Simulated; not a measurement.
# By hand: formation energy of SiC (P6₃/mmc) from the elements

Consider the formation energy of SiC (P6₃/mmc) from the elements. Reaction: C (graphite) + Si (diamond) → SiC (P6₃/mmc). The sign is products less reactants. The value is per atom of the solid.

SiC (P6₃/mmc), 4 atoms in the cell. This is a hypothetical structure of flat layers stacked as in hexagonal BN, not one of the known tetrahedral polytypes of SiC. Conventional cell: a = b = 3.123 Å, c = 5.218 Å, α = β = 90.00°, γ = 120.00°.

The program with PAW potentials; structures come from PBE+D3(BJ) relaxations, nuclei static, no net charge. The program runs with its default PAW set. Other levels take these structures. The lattices are those relaxed with PBE+D3(BJ), so at other levels the solids can be strained, which adds to the spread.

Total energies of the cells in eV, at zero smearing width. They compare only within one column; the weights balance every element.

```json
[
 {"cell": "SiC (P6₃/mmc)", "atoms": "4", "weight": "+2", "PBE+D3(BJ)": "-1773.69456", "LDA": "-1702.49956"},
 {"cell": "C (graphite)", "atoms": "4", "weight": "−1", "PBE+D3(BJ)": "-1004.33912", "LDA": "-971.91362"},
 {"cell": "Si (diamond)", "atoms": "2", "weight": "−2", "PBE+D3(BJ)": "-1272.24291", "LDA": "-1217.29451"}
]
```

PBE+D3(BJ): 2 × (-1773.69456) − (-1004.33912) − 2 × (-1272.24291) = 1.436 eV; dividing by 8 atoms gives 0.18 eV/atom.

LDA: 2 × (-1702.49956) − (-971.91362) − 2 × (-1217.29451) = 1.504 eV; dividing by 8 atoms gives 0.19 eV/atom.

What follows from the PBE+D3(BJ) value: A formula unit of SiC has 2 atoms, so it forms with 0.1795 × 2 = 0.359 eV, or 34.6 kJ/mol at 96.485 kJ/mol per eV. The positive sign means that this hypothetical structure lies above the elements; it doesn't hold for the real, tetrahedral SiC, which is stable against them.
